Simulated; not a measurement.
A periodic model of molten germanium selenide (Ge$_{48}$Se$_{96}$): The frame is taken from the liquid, at a set temperature of 1300 K (mean kinetic temperature of the stretch 1265 K), run with the CHGNet potential and a short-range wall. The volume is set by the preparation, not predicted. It is a model cell: composition and starting density were chosen by hand, and all elements were melted together. Levels lie close to the Fermi energy in this frame, and no moments were tried. The stretch lasted under a few ps.

```xyz
144
Lattice="16.2171 0.0000 0.0000 0.0000 16.2171 0.0000 0.0000 0.0000 16.2171" Properties=species:S:1:pos:R:3 pbc="T T T"
Ge    14.9344     3.5743    13.9440
Ge     3.2170     7.0532    15.2357
Ge    11.5431    12.7629     3.6988
Ge     9.4369     4.4519     6.0293
Ge     7.9132     6.4592     1.5955
Ge     8.7381    11.8743     7.0322
Ge     9.9624    11.1556     0.4227
Ge    12.8562    10.0596     7.4288
Ge     4.8330     4.1814     7.5888
Ge     2.3700     2.2646    10.4476
Ge     1.5103     8.1797     4.3298
Ge     0.4420     2.6102     0.4602
Ge     9.5985     2.4131     0.7424
Ge    10.4679     4.9853     2.4653
Ge    14.0947     8.3688     2.8386
Ge     7.8915     9.5488    10.3551
Ge    14.3645     0.1339     9.3401
Ge     6.8155     3.8373    11.8736
Ge     8.8486    15.5250     1.2521
Ge     8.9137    11.8042    14.2606
Ge     4.6562    10.2880    10.4414
Ge    15.7085     0.3312     2.0915
Ge    11.8901     6.9739    11.5205
Ge    14.9242    12.4814     0.8617
Ge     8.1769    14.8861     5.1040
Ge     9.2000     3.9646    10.4783
Ge    11.3185    11.9715     9.5582
Ge    15.7397     6.1331     9.0046
Ge    11.5038     6.7725    15.5592
Ge    14.7489     2.0884     6.9066
Ge     8.9021     1.4882     8.7455
Ge     4.5177    15.0551     7.8052
Ge    10.2752     6.3887     8.9420
Ge    14.9452     9.0383    14.2604
Ge     4.8420     3.7210     0.9447
Ge     6.3665    14.7271    11.9046
Ge    15.8899     2.0694     4.2254
Ge     3.2648    11.3788    16.1338
Ge    14.4979     5.8617     5.1967
Ge     3.3880    15.1005    13.7095
Ge     1.1384    12.3839    13.7002
Ge    10.1802     8.0851     4.1354
Ge    14.6153    14.5797    12.6993
Ge     1.9909     5.6827     2.9245
Ge    10.6003    16.0006    14.3677
Ge     4.3017    11.7157     6.9176
Ge    14.5797    13.8623     5.3627
Ge     1.0634    10.0345     6.9587
Se     1.3336     3.6511    14.4310
Se    12.0643     6.5465     1.7726
Se     8.9469     1.4152    14.7743
Se    11.4862    10.0012     3.0749
Se     5.2493     6.2139     1.2503
Se     5.7017     1.8012    15.5011
Se     6.2725    13.5667     5.6850
Se     0.4410    12.8096     5.0242
Se     5.4237     1.0092     6.2566
Se     0.7356    14.2392    11.7663
Se     7.2910    10.2856    15.0441
Se    13.6633     7.5827     6.4006
Se     6.4859    11.8265    10.9260
Se     9.1310    12.9730     1.9953
Se    13.3086     5.4521    10.0884
Se    10.3731    15.0989     3.4689
Se    13.2035     9.0447    11.2329
Se    15.9273     0.2755    13.5225
Se     2.9664     8.1243     6.4300
Se     8.5358     8.5166     0.7369
Se     4.0885    13.3387     0.8696
Se     4.9064    13.3390    13.0329
Se     2.5353    11.0762     8.6308
Se    11.2298     2.7189     3.0657
Se     4.5512     1.5239     8.5017
Se     9.6091    11.0683    11.6815
Se    14.3515     3.6012     0.5942
Se    16.2019     3.7652     9.9351
Se     7.9652    14.5093    13.8479
Se     3.0013     5.2624     6.3868
Se    15.4560    15.3719     0.0727
Se    13.4041    13.7332    10.7438
Se    13.2209     4.5087    15.0638
Se     5.2523     4.1736    13.8080
Se    15.1812     9.2738     8.3692
Se    14.2540    14.0741     7.9305
Se    12.5561     0.5120    15.8998
Se    13.9250    10.4542     0.3019
Se     4.8801     6.4484    13.4217
Se     7.7689     5.8318    10.7373
Se     3.2674     0.0058    11.0963
Se    11.6763    12.7329     7.2102
Se     3.8326    11.0738     3.8695
Se     6.6052    10.4015     7.0832
Se     7.7897     8.4326     5.1372
Se    12.4860     8.8487    14.4377
Se     9.6996     6.2931    13.0690
Se     9.3756     2.4077     4.3973
Se     1.9026    10.6354    12.1442
Se     2.1573     9.3979     1.0132
Se    13.9130    13.5549     2.6143
Se    11.4594    14.3509     0.2572
Se     4.5100     3.9100    10.9279
Se     8.0984     1.3286    11.1157
Se    13.4969    11.4529     5.2026
Se     0.7855     2.0247     6.1714
Se    12.3673     5.2284     5.9260
Se     9.9633     9.0606     9.0577
Se     4.3147     7.0722     3.2462
Se     6.4703     5.7274     7.6263
Se     8.2784    15.5125     7.8732
Se     6.9241    15.8284     2.7797
Se    12.4212     1.3865     9.8508
Se    10.2885    14.2192    12.6173
Se     9.3939    11.7428     4.7546
Se     5.2537     8.0195    10.3859
Se     3.3430     6.8804     9.4439
Se     5.2725    11.0909     2.1295
Se    10.4999     3.2988     8.1860
Se    14.7220    12.4090    13.8775
Se    15.6065     1.9539    12.0226
Se     3.3827     1.3008    15.9339
Se     1.4861     8.4250     9.2448
Se     7.4979     6.0895     4.5702
Se     0.4041     5.7887     6.4349
Se     2.6828     7.9367    13.3163
Se     1.8248     4.9614     0.6082
Se    10.8889     4.2574    12.2758
Se     9.3370     4.7197     0.0979
Se     1.0352    12.4728     1.1217
Se     3.8502     4.0269     3.4021
Se    14.0704     0.7101     4.9977
Se    15.4802     4.1863     3.4234
Se    13.0494     0.2132    13.6014
Se     5.0315     0.6742    12.5166
Se     9.3447    13.2837     9.2528
Se    15.9637     8.1834     0.3423
Se     5.5304    13.6026     9.5040
Se     2.0739    15.8628     7.5656
Se    15.8216    10.0287     3.8248
Se     8.3121     9.2540    12.7840
Se     3.0266    14.4762     5.9463
Se     1.6273     1.2779     2.3778
Se     7.3496     2.9902     7.6782
Se    15.1233     7.7438    11.8558
Se    11.5066    12.3174    15.0127
```

These are PBE, scalar-relativistic without spin-orbit coupling, PAW (unnamed code default set, large-core Se) (plane waves to 420 eV) values and carry that method's errors. Sampling: the zone centre alone; Fermi-Dirac width 0.1 eV; no spin polarisation. One k-point is coarse where levels lie close to the Fermi energy, as here: forces can move by some tenths of an eV/Å on a denser mesh.

**Question.** What static pressure (without the ions' kinetic part) does the frame have on this sampling and cutoff?

**Answer.** 1.04 GPa

**Question.** Which atoms bear the largest forces, and how large is the r.m.s. force component?

**Answer.** Se81 (4.09 eV/Å along [-0.81, 0.55, -0.18]), Se124 (3.48 eV/Å along [-0.28, 0.39, -0.87]), Ge2 (3.22 eV/Å along [0.15, -0.20, 0.97]), Ge1 (2.97 eV/Å along [0.90, -0.23, -0.37]), Se60 (2.95 eV/Å along [-0.48, 0.66, 0.58]), Ge39 (2.86 eV/Å along [0.57, -0.52, -0.64]), Se104 (2.44 eV/Å along [0.75, 0.15, 0.64]), Se70 (1.91 eV/Å along [-0.54, -0.54, 0.64]). The r.m.s. component is 0.70 eV/Å.
